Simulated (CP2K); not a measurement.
Worked example: self-consistent single point of HfH2 (I4/mmm, 3 atoms in the cell) in CP2K.

Level of theory: PBEsol, GPW, DZVP-MOLOPT-SR-GTH basis, GTH-PBE potentials (GTH_POTENTIALS) (CP2K).

The change in words: lattice scaled by 0.98. Reference geometry:
```
CELL_PARAMETERS angstrom
      3.25436     0.00000     0.00000
     -0.42728     3.22619     0.00000
     -1.41354    -1.61309     2.44759
ATOMIC_POSITIONS crystal
  Hf 0.00000 0.00000 0.00000
  H  0.25000 0.75000 0.50000
  H  0.75000 0.25000 0.50000
```

Reference input (self-consistent single point, DFT PBEsol, GPW, DZVP-MOLOPT-SR-GTH basis, GTH-PBE potentials (GTH_POTENTIALS)): CUTOFF = 500 Ry; REL_CUTOFF = 50 Ry; SMEAR/METHOD = GAUSSIAN; SIGMA = 0.136 eV; KPOINTS/SCHEME = MONKHORST-PACK 9 9 9; XC_FUNCTIONAL = PBE:PBESOL; Hf/BASIS_SET = DZVP-MOLOPT-SR-GTH; Hf/POTENTIAL = GTH-PBE-q12; H/BASIS_SET = DZVP-MOLOPT-SR-GTH; H/POTENTIAL = GTH-PBE-q1; METHOD = GPW; EPS_DEFAULT = 1e-10. This run's input differs from it in these lines:

```diff
@@ -66,4 +66,4 @@
     &CELL
-      ABC 3.25435800 3.25435834 3.25435776
-      ALPHA_BETA_GAMMA 115.74413288 115.74414988 97.54436117
+      ABC 3.18927100 3.18927098 3.18927149
+      ALPHA_BETA_GAMMA 115.74413701 115.74413858 97.54437140
       PERIODIC XYZ
```

Log, with long lists cut:

```
 SCF WAVEFUNCTION OPTIMIZATION

  Step     Update method      Time    Convergence         Total energy    Change
     1 NoMix/Diag. 0.30E+00      -     1.70848231       -50.4817735942 -5.05E+01
     2 Broy./Diag. 0.30E+00      -     0.01293439       -50.6977310429 -2.16E-01
     3 Broy./Diag. 0.30E+00      -     0.03823074       -50.4359163043  2.62E-01
     4 Broy./Diag. 0.30E+00      -     0.00238768       -50.3656850313  7.02E-02
     5 Broy./Diag. 0.30E+00      -     0.00110150       -50.3700695536 -4.38E-03
     6 Broy./Diag. 0.30E+00      -     0.00015773       -50.3717132936 -1.64E-03
     7 Broy./Diag. 0.30E+00      -     0.00001421       -50.3713058840  4.07E-04
     8 Broy./Diag. 0.30E+00      -     0.00001888       -50.3711205895  1.85E-04
     9 Broy./Diag. 0.30E+00      -     0.00000028       -50.3711201784  4.11E-07
  *** SCF run converged in     9 steps ***

  Overlap energy of the core charge distribution:               0.00000000581836
  Self energy of the core charge distribution:                -75.35960865959316
  Core Hamiltonian energy:                                     16.79011518432839
  Hartree energy:                                              15.04662915861474
  Exchange-correlation energy:                                 -6.84804009639782
  Smearing free energy correction:                             -0.00021577119076
  Fermi energy:                                                 0.41598215903684

  Total energy:                                               -50.37112017843724
  Total energy (extrapolated to sigma->0):                    -50.37101229284185

   [... lines left out ...]

 STRESS| Analytical stress tensor [bar]
 STRESS|                        x                   y                   z
 STRESS|      x        4.74721497752E+04  -1.09257245375E+04   1.30297283196E-02
 STRESS|      y       -1.09257245375E+04   4.45779810666E+04  -1.94899709157E-02
 STRESS|      z        1.30297283196E-02  -1.94899709157E-02   5.70458097924E+04
 STRESS| 1/3 Trace                                             4.96986468781E+04
```

The run converged in 9 iterations. Against the reference run the free energy hardly moves (within 1 meV/atom) and the pressure goes from -5.03 to 4.97 GPa.

The starting cell comes from a database of computed structures (which also holds hypothetical and non-ambient phases and stackings), without a prior relaxation at this level. For this run, on top of that: lattice scaled by 0.98. Values carry the incompleteness of an atom-centred basis. The potentials were made for another functional than the one used. With a pressure of about 5 GPa the cell is away from its equilibrium volume at this level.

Cost on one core of a shared machine: roughly 60 s.
